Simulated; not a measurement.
Cell and atoms of liquid or glassy (it is in mid-quench) B₅₀C₁₀H₂₀: The frame is taken from the quench, at a set temperature of 2320 K (mean kinetic temperature of the ramp that ends there 2568 K), run with the CHGNet potential and a short-range wall. The volume is set by the preparation, not predicted. It is a model cell: composition and starting density were chosen by hand, and all elements were melted together. Levels lie close to the Fermi energy in this frame, and no moments were tried. The stretch lasted under a few ps.

```xyz
80
Lattice="8.3768 0.0000 0.0000 0.0000 8.3768 0.0000 0.0000 0.0000 8.3768" Properties=species:S:1:pos:R:3 pbc="T T T"
B      5.5311     2.4042     8.1440
B      5.2114     1.7195     4.6180
B      5.8256     0.6110     1.9784
B      6.4623     6.7572     1.1911
B      0.6243     3.8182     6.6382
B      7.5541     2.3108     2.1065
B      4.2826     7.1314     3.6126
B      2.4113     0.9758     4.1091
B      1.3529     3.7521     2.6699
B      6.7581     1.5900     3.6068
B      3.5715     5.5124     5.3233
B      8.1310     8.1609     1.8063
B      8.2819     2.9321     7.7252
B      2.1434     8.1021     1.7808
B      7.2278     1.3516     6.2864
B      8.2631     4.8058     2.7541
B      7.1353     2.8194     0.4609
B      6.9972     3.8226     2.0715
B      3.9920     8.1407     5.3401
B      3.8435     1.1176     7.4979
B      6.4037     2.3842     4.9548
B      6.4061     7.6952     8.0514
B      1.5420     4.5730     4.0367
B      6.9768     6.5964     2.7228
B      1.5059     1.4728     2.2456
B      4.9836     4.4763     7.1581
B      0.9074     4.5655     0.1150
B      3.8139     1.9751     3.7119
B      1.4080     7.6857     6.4570
B      7.9308     1.6529     4.8966
B      0.6148     1.1459     7.5896
B      4.7364     1.3720     1.0189
B      7.1186     8.2764     2.8430
B      3.2151     0.6944     1.0184
B      4.9280     5.1171     0.2305
B      2.6634     7.0613     3.0512
B      8.3706     1.8372     0.5620
B      6.0632     6.2444     4.1192
B      2.2413     4.3175     1.0312
B      5.9791     3.9542     0.2376
B      3.5879     4.0231     6.2425
B      8.1072     7.1539     0.0112
B      7.6573     6.6025     4.2973
B      2.6685     2.5798     1.7764
B      4.9145     2.8761     5.9832
B      5.7250     1.7073     6.7039
B      7.8312     3.3329     5.5172
B      4.7975     4.4007     1.7983
B      4.3066     2.7911     2.1899
B      8.1703     4.6197     4.2901
C      4.1262     6.5551     8.2418
C      1.2324     1.7861     4.7964
C      4.3065     0.8546     6.2192
C      4.6209     6.5682     4.8149
C      2.5341     5.6809     4.1607
C      1.8962     0.0320     3.2433
C      6.9858     8.1598     6.6782
C      0.0020     8.1917     7.3090
C      5.7391     3.4399     2.8140
C      5.2733     7.1395     0.3923
H      4.2532     6.3764     7.1272
H      0.6367     5.0687     6.4755
H      6.8242     7.6563     5.7552
H      2.8304     3.5922     6.9304
H      4.0350     7.8244     2.6088
H      3.3585     7.0486     0.3709
H      1.8727     1.8568     5.8653
H      0.7783     6.4692     6.0598
H      1.7794     7.1035     7.6391
H      1.9047     6.2388     4.8010
H      0.9360     7.7788     1.3306
H      2.1287     5.3746     0.1594
H      0.0890     7.5420     4.3926
H      2.3984     2.9079     0.5900
H      0.3111     5.8317     0.2236
H      4.3545     5.5127     2.0643
H      1.4307     2.8322     4.5597
H      4.0723     3.1919     4.2515
H      5.9702     4.1167     3.7543
H      2.3578     8.0320     5.1090
```

The numbers are results of PBE-D3(BJ), scalar-relativistic without spin-orbit coupling (plane waves to 420 eV, PAW), not measurements. Sampling: one k-point at (1/4, 1/4, 1/4); Fermi-Dirac width 0.1 eV; no spin polarisation. One k-point is coarse where levels lie close to the Fermi energy, as here: forces can move by some tenths of an eV/Å on a denser mesh.

Question: What static pressure (without the ions' kinetic part) does the frame have on this sampling and cutoff?

Answer: 66.9 kbar

Question: Predict the force on each atom.

Answer: 
```tsv
atom	Fx	Fy	Fz
B1	-0.51	0.10	0.51
B2	-7.09	-3.12	-2.08
B3	1.08	-0.23	0.87
B4	0.49	0.45	-0.49
B5	-0.51	2.73	0.58
B6	1.18	-2.27	0.20
B7	-0.55	2.36	-4.59
B8	0.49	3.80	2.44
B9	1.72	-0.27	-2.92
B10	1.81	-2.94	-2.43
B11	0.18	-1.66	-1.79
B12	2.80	-0.86	-4.54
B13	1.84	-0.79	-1.81
B14	0.25	-0.66	-0.81
B15	0.88	-1.31	0.60
B16	-0.84	0.33	-1.86
B17	-1.54	1.04	2.32
B18	0.74	2.43	-1.67
B19	-0.70	-2.53	-1.65
B20	-1.46	0.12	5.20
B21	6.76	4.13	5.08
B22	0.53	-0.85	-1.38
B23	-1.57	-0.62	-1.68
B24	-0.08	-2.20	-0.39
B25	-0.19	-0.84	-0.96
B26	0.24	-3.92	-1.20
B27	-0.80	-0.87	-1.80
B28	-0.29	0.31	0.14
B29	-0.21	-2.80	2.17
B30	3.29	-0.59	-1.30
B31	-0.89	1.29	-0.27
B32	-0.39	1.13	-0.14
B33	-3.41	2.57	3.86
B34	-0.94	1.19	-2.46
B35	-2.46	2.65	1.13
B36	-1.41	-1.63	-0.10
B37	1.37	-2.32	3.20
B38	-1.05	0.95	1.16
B39	-1.69	-2.34	1.34
B40	-0.54	0.41	-0.07
B41	3.65	2.62	-1.83
B42	-1.24	0.08	2.73
B43	0.68	-0.19	-0.57
B44	0.25	2.01	0.91
B45	-1.16	3.61	-0.39
B46	-0.02	-3.36	0.01
B47	-0.09	2.61	-0.55
B48	0.48	0.18	-0.57
B49	2.10	-0.55	1.63
B50	-0.84	-0.22	3.85
C51	1.83	-2.15	-1.87
C52	0.61	0.68	3.31
C53	2.38	0.58	-0.78
C54	3.08	-0.20	4.86
C55	-0.11	0.99	-1.15
C56	-1.41	-1.22	-3.06
C57	0.93	1.59	1.93
C58	0.72	-1.00	-1.98
C59	-2.44	3.33	-0.15
C60	1.89	0.45	0.34
H61	-1.40	1.56	0.82
H62	0.66	-0.49	0.38
H63	-0.19	-1.24	-0.92
H64	-2.21	-1.14	1.24
H65	1.07	-0.22	0.21
H66	-2.59	-0.40	0.40
H67	-1.94	-0.26	-1.19
H68	0.73	1.38	-0.22
H69	1.11	0.82	-1.84
H70	-1.42	1.71	1.67
H71	-0.36	-1.03	-0.88
H72	0.85	-0.74	0.58
H73	-0.22	-1.00	0.29
H74	0.05	0.83	-1.27
H75	-0.43	0.04	-0.21
H76	0.19	-0.50	0.56
H77	0.36	0.41	-0.66
H78	-1.32	-0.54	0.08
H79	-1.15	-1.06	-0.50
H80	0.35	-0.32	2.41
```
(forces in eV/Å)
